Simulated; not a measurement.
## P2O5 (Fdd2, No. 43)

All values below come from PBEsol (PAW).

Settings: plane-wave cutoff 500 eV, 10×10×10 k mesh, gaussian smearing 0.02 eV, scalar-relativistic PAW data made under PBE.

Cell (relaxed at this level):

```xyz
14
Lattice="0.0000 8.2275 2.7297 4.0607 0.0000 2.7297 4.0607 8.2275 0.0000" Properties=species:S:1:pos:R:3 pbc="T T T"
P      3.4197     9.4716     2.1711
P      4.7016     6.9834     2.1711
P      2.6713     5.3579     3.5359
P      5.4501    11.0971     3.5359
O      2.7017     9.1700     3.4000
O      5.4197     7.2850     3.4000
O      7.4500    13.2838     4.7649
O      4.7320    11.3988     4.7649
O      6.0910    12.3413     2.7643
O      4.0607     8.2275     1.3995
O      4.6721    10.4599     2.3114
O      3.4492     5.9951     2.3114
O      5.4796    14.5737     3.6763
O      6.7024    10.1088     3.6763
```

```
Property                       Result
--------  ---------------------------
band gap  5.46 eV (on the SCF k mesh)
```

It cost about 30 core-minutes (a rough figure) of CPU time.
